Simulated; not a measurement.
Results of r²SCAN (plane waves, PAW) for TeO₂ (P2₁2₁2₁, No. 19).

Settings: plane-wave cutoff 560 eV, 8×8×4 k mesh (along the axes of the cell as run), Fermi–Dirac smearing 0.01 eV, scalar-relativistic PAW data made under PBE.

Cell (relaxed at this level):

```yaml
crystal:
  lattice:
    - [4.43377, 0.00000, 0.00000]
    - [0.00000, 4.88323, 0.00000]
    - [0.00000, 0.00000, 8.78240]
  atoms:
    - { symbol: Te, position: [0.11875, 0.96786, 0.10245] }
    - { symbol: Te, position: [0.61875, 0.53214, 0.89755] }
    - { symbol: Te, position: [0.88125, 0.46786, 0.39755] }
    - { symbol: Te, position: [0.38125, 0.03214, 0.60245] }
    - { symbol: O, position: [0.17091, 0.75382, 0.27551] }
    - { symbol: O, position: [0.67091, 0.74618, 0.72449] }
    - { symbol: O, position: [0.82909, 0.25382, 0.22449] }
    - { symbol: O, position: [0.32909, 0.24618, 0.77551] }
    - { symbol: O, position: [0.72566, 0.85726, 0.03956] }
    - { symbol: O, position: [0.22566, 0.64274, 0.96044] }
    - { symbol: O, position: [0.27434, 0.35726, 0.46044] }
    - { symbol: O, position: [0.77434, 0.14274, 0.53956] }
```

What does this level give for the bulk modulus B0, band gap, smallest direct gap on the k points sampled and Γ–Γ gap?


- bulk modulus B0: 27.5 GPa
- band gap: 3.49 eV
- smallest direct gap on the k points sampled: 3.68 eV
- Γ–Γ gap: 4.30 eV

Note: the bulk modulus comes from volumes at which shape and atoms were relaxed.

Spin–orbit coupling is not included.

Static lattice: no zero-point or thermal effects.

It cost around 2.6 core-hours (rough) of CPU time.

The program is a code for electronic structure.
